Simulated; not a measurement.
The parent structure is HgTe in the zinc blende structure (space group F-43m, No. 216; a = 6.510 Å). Axes: x, y, z lie along the cube axes.

Structures relaxed with PBEsol, scalar-relativistic without spin-orbit coupling.

Base:

Simulated powder pattern, Cu Kα1, λ = 1.54056 Å (kinematic, ideal powder, no thermal factors, no anomalous dispersion; the 8 strongest lines at most, above 2 %, up to 2θ = 90°):

| 2θ (°) | I/Imax (%) | hkl |
|---|---|---|
| 23.65 | 100 | (111) |
| 39.11 | 78 | (220) |
| 46.21 | 51 | (311) |
| 56.50 | 13 | (400) |
| 62.10 | 21 | (331) |
| 70.86 | 27 | (422) |
| 75.88 | 16 | (511) |
| 88.86 | 17 | (531) |

The change: strain tensor (xx, yy, zz, yz, xz, xy) = (−0.27, −0.88, +3.43, −1.02, −0.19, −0.73) %, atoms relaxed at fixed cell.

After the change:

Simulated powder pattern, Cu Kα1, λ = 1.54056 Å (kinematic, ideal powder, no thermal factors, no anomalous dispersion; the 8 strongest lines at most, above 2 %, up to 2θ = 90°):

```
2θ (°)  I/Imax (%)
------  ----------
23.24           98
23.42           98
23.50           99
23.79          100
38.22           53
38.42           53
38.58           52
39.03           50
```

The space group is now P1 (No. 1).

No phonon test of stability was made. The final runs are not spin-polarised.
